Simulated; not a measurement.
**Parameter sweep on KNbO₃ (P4mm, 5 atoms in the cell)**

```yaml
crystal:
  lattice:
    - [3.97966, 0.00000, 0.00000]
    - [0.00000, 3.97966, 0.00000]
    - [0.00000, 0.00000, 4.07618]
  atoms:
    - { symbol: K, position: [0.50000, 0.50000, 0.49995] }
    - { symbol: Nb, position: [0.00000, 0.00000, 0.01492] }
    - { symbol: O, position: [0.50000, 0.00000, 0.97414] }
    - { symbol: O, position: [0.00000, 0.50000, 0.97414] }
    - { symbol: O, position: [0.00000, 0.00000, 0.47165] }
```

Base run A: LDA (PW92), default PAW files made with PBE run with an electronic-structure code, self-consistent single point.

Its settings: basis.ecutwfc = 420 eV; kpoints.mp_grid.grid = 4 4 4; hamiltonian.xc = lda; hamiltonian.pseudopotentials = {kind: paw} (the program's default PAW files); scf.occupations.method = fixed.

The starting cell comes from a database of computed structures (which also holds hypothetical and non-ambient phases and stackings), without a prior relaxation at this level. Its lattice was rescaled by a random factor within 2.5 % of one. In the base run, with a pressure of about -6 GPa the cell is away from its equilibrium volume at this level. The program's pressure includes its estimate of the finite-basis (Pulay) stress.

ΔF is the free energy per atom less that of run A. 

The first pressure column holds the program's estimate of the finite-basis (Pulay) stress, which hides part of the cutoff error; the other is without it.

In some runs the Pulay estimate is large (up to 75 GPa), a sign of a cutoff far from converged.

Run A gave: pressure (GPa) -6.08; largest force (eV/Å) 0.164; gap on the mesh (eV) 1.524; pressure at a fixed set of plane waves (GPa) -6.81.

Runs:
- B: lattice scaled by 0.97
- C: lattice scaled by 0.97; basis.ecutwfc: 420 eV → 250 eV
- D: lattice scaled by 0.985
- E: lattice scaled by 0.985; basis.ecutwfc: 420 eV → 250 eV
- F: lattice scaled by 1.015
- G: lattice scaled by 1.015; basis.ecutwfc: 420 eV → 250 eV
- H: lattice scaled by 1.03
- I: lattice scaled by 1.03; basis.ecutwfc: 420 eV → 250 eV
- J: basis.ecutwfc: 420 eV → 250 eV

Question: What does run F change against A?

Answer: The free energy rises by 35.7 meV/atom, the pressure goes from -6.08 to -13.00 GPa, the largest force goes from 0.164 to 0.751 eV/Å and the gap on the mesh goes from 1.524 to 1.435 eV.

Question: What does run G change against A?

Answer: The free energy goes up by 1.28 eV/atom, the pressure goes from -6.08 to -16.79 GPa, the largest force goes from 0.164 to 0.804 eV/Å and the gap on the mesh goes from 1.524 to 1.446 eV.

Question: What does run H change against A?

Answer: The free energy rises by 95.8 meV/atom, the pressure goes from -6.08 to -18.47 GPa, the largest force goes from 0.164 to 1.267 eV/Å and the gap on the mesh goes from 1.524 to 1.346 eV.

| run | ΔF (meV/atom) | pressure (GPa) | largest force (eV/Å) | gap on the mesh (eV) | pressure at a fixed set of plane waves (GPa) |
|---|---|---|---|---|---|
| A | 0.00 | -6.08 | 0.164 | 1.524 | -6.81 |
| B | 19.9 | 13.30 | 1.250 | 1.700 | 12.51 |
| C | 1248.2 | 11.59 | 1.676 | 1.788 | -63.18 |
| D | -6.9 | 2.58 | 0.500 | 1.613 | 1.83 |
| E | 1229.0 | 0.03 | 0.817 | 1.694 | -70.92 |
| F | 35.7 | -13.00 | 0.751 | 1.435 | -13.71 |
| G | 1282.7 | -16.79 | 0.804 | 1.446 | -80.72 |
| H | 95.8 | -18.47 | 1.267 | 1.346 | -19.15 |
| I | 1367.6 | -22.56 | 1.484 | 1.334 | -84.25 |
| J | 1241.7 | -9.36 | 0.102 | 1.559 | -76.61 |

Keys are those of the program.
